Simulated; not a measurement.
## YMnO3 (P6₃/mmc, No. 194; start COD 2300162; the formula has other measured phases)

Calculation: r²SCAN+rVV10 (PAW).

Run with plane-wave cutoff 560 eV, 18×18×6 k mesh (along the axes of the cell as run), Fermi–Dirac smearing 0.05 eV, spin-polarised with parallel moments, scalar-relativistic PAW data made under PBE.

Cell (relaxed at this level):

```
CELL_PARAMETERS angstrom
      3.57253     0.00000     0.00000
     -1.78627     3.09391     0.00000
      0.00000     0.00000    11.21956
ATOMIC_POSITIONS crystal
  Y  0.00000 0.00000 0.50000
  Y  0.00000 0.00000 0.00000
  Mn 0.66667 0.33333 0.75000
  Mn 0.33333 0.66667 0.25000
  O  0.33333 0.66667 0.41541
  O  0.66667 0.33333 0.58459
  O  0.66667 0.33333 0.91541
  O  0.33333 0.66667 0.08459
  O  0.00000 0.00000 0.75000
  O  0.00000 0.00000 0.25000
```
Starting moments (μB, in the order of the record's atoms Y Y Mn Mn O O O O O O): 0.0 0.0 5.0 5.0 0.0 0.0 0.0 0.0 0.0 0.0.

* **magnetic moment (largest site, within a sphere)**: 3.23 μB

Note: the magnetic order was assumed, not searched for or taken from measurement; the relaxation could not lower the start's symmetry, so the cell can be a saddle point above a distorted one; functionals without U or exact exchange can leave correlated insulators metallic, so the missing gap need not be real.

Moments are spin moments.

Computed values are for the static lattice.

It cost very roughly 40 core-minutes of CPU time.
